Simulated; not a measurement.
Cell and atoms of liquid or glassy (it is in mid-quench) In₉Ga₉Zn₉O₃₄H₂: The frame is taken from the quench, at a set temperature of 1667 K (mean kinetic temperature of the ramp that ends there 1830 K), run with the CHGNet potential and a short-range wall. O atoms were pushed apart under 1.9 Å during the dynamics, to hinder bonds among them. The volume is set by the preparation, not predicted. It is a model cell: composition and starting density were chosen by hand, and all elements were melted together. Formal charges leave 6 electrons over. Levels lie close to the Fermi energy in this frame, and no moments were tried. The stretch lasted under a few ps.

```xyz
63
Lattice="9.2004 0.0000 0.0000 0.0000 9.2004 0.0000 0.0000 0.0000 9.2004" Properties=species:S:1:pos:R:3 pbc="T T T"
In     5.9331     1.1925     3.0863
In     1.7204     7.6268     8.4610
In     6.6376     3.1241     6.5230
In     5.1498     4.4451     2.9040
In     0.1203     4.7152     9.1461
In     9.1119     0.8994     3.8697
In     7.5240     8.9790     6.2781
In     7.3578     6.0855     8.0554
In     0.1325     1.7910     8.9955
Ga     2.2340     5.9216     2.9621
Ga     3.3256     5.9837     6.0991
Ga     0.1018     7.6981     2.8663
Ga     3.3194     0.9977     1.0571
Ga     8.8365     5.7475     5.2955
Ga     6.0940     6.9261     4.4660
Ga     3.7621     1.7077     4.6508
Ga     7.8211     8.5871     0.7174
Ga     4.7689     7.6717     1.3052
Zn     1.9814     2.9057     2.4454
Zn     4.6812     8.3122     7.2122
Zn     3.7890     3.1998     7.9330
Zn     1.0469     2.8257     5.9438
Zn     1.3908     8.3039     5.8619
Zn     8.1501     3.7551     3.2007
Zn     5.9914     2.3464     0.5305
Zn     3.4394     4.7392     0.5899
Zn     3.5325     8.3215     4.4533
O      6.5696     7.3955     0.5478
O      0.1188     7.8130     1.0711
O      2.9516     7.6697     6.6505
O      4.0221     8.5331     8.8344
O      8.8699     7.2325     6.9057
O      7.9353     7.1875     4.6416
O      8.6955     3.2959     7.1889
O      7.5043     4.6630     5.1187
O      6.6943     3.1711     2.1215
O      7.5574     1.0838     8.9517
O      5.0924     0.7854     1.2283
O      7.6264     0.2995     2.4376
O      3.0448     4.4392     2.6187
O      1.5520     8.1992     4.0009
O      0.5539     2.6179     3.8554
O      2.9956     7.8698     1.9539
O      3.8716     6.2827     4.4609
O      4.6193     0.1048     5.3810
O      0.1645     5.9029     3.0954
O      3.2772     2.1409     6.3733
O      6.0466     6.8826     6.3658
O      0.4744     3.2058     1.3349
O      3.1562     1.3326     2.9587
O      1.6361     0.2956     0.1515
O      3.5622     2.8781     0.4585
O      4.2601     5.2979     7.5368
O      7.0634     1.5563     4.9236
O      0.3996     0.6661     5.9212
O      4.9353     5.7294     1.2305
O      5.3326     8.1992     3.2019
O      2.0667     5.6752     0.2716
O      1.5332     4.9760     5.7596
O      4.8504     2.9793     4.2251
O      5.8373     3.6263     8.3833
H      2.0943     7.8405     1.7500
H      5.1805     5.1649     7.2999
```

Level of theory: PBE, scalar-relativistic without spin-orbit coupling (plane waves to 420 eV, PAW). Sampling: the zone centre alone; Fermi-Dirac width 0.1 eV; no spin polarisation. One k-point is coarse where levels lie close to the Fermi energy, as here: forces can move by some tenths of an eV/Å on a denser mesh.

### Question
What static pressure (without the ions' kinetic part) does the frame have on this sampling and cutoff?

### Answer
11.48 GPa

### Question
Which atoms bear the largest forces, and how large is the r.m.s. force component?

### Answer
O58 (6.01 eV/Å along [-0.82, 0.52, -0.26]), O42 (5.58 eV/Å along [0.30, 0.95, 0.11]), Ga17 (4.57 eV/Å along [-0.57, 0.82, -0.03]), Ga14 (4.28 eV/Å along [0.96, 0.16, 0.24]), In6 (4.13 eV/Å along [-0.52, -0.85, 0.02]), Zn27 (4.08 eV/Å along [-0.29, -0.49, -0.82]), Zn21 (4.01 eV/Å along [0.13, -0.17, -0.98]), Ga11 (3.89 eV/Å along [-0.53, -0.83, 0.19]). The r.m.s. component is 1.50 eV/Å.
